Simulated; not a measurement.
The parent structure is RbCl in the rock salt structure (space group Fm-3m, No. 225; a = 6.698 Å). Axes: x, y, z lie along the cube axes.

Level of theory: PBE (PAW, no SOC).

Perturbation: a free-standing slab of 5 layers (10 atoms, 2 a layer) is cut normal to the z axis, with 15 Å of vacuum and the in-plane cell held at bulk.

### Question
Estimate the effect on the excess energy per area of both faces, gap character and change of the spacing d23 from its bulk value of 3.349 Å.

### Answer
The excess energy per area of both faces (slab less bulk energy over the cell's area: twice a surface energy) comes out as 0.21 J/m²; the gap character amounts to direct at Γ; the change of the spacing d23 from its bulk value of 3.349 Å is +0.1 %.

The excess energy carries the mismatch between the slab's and the bulk's meshes. Whether these cells are dynamically stable was not tested. Labels are those of the standard path for the cell's own space group.
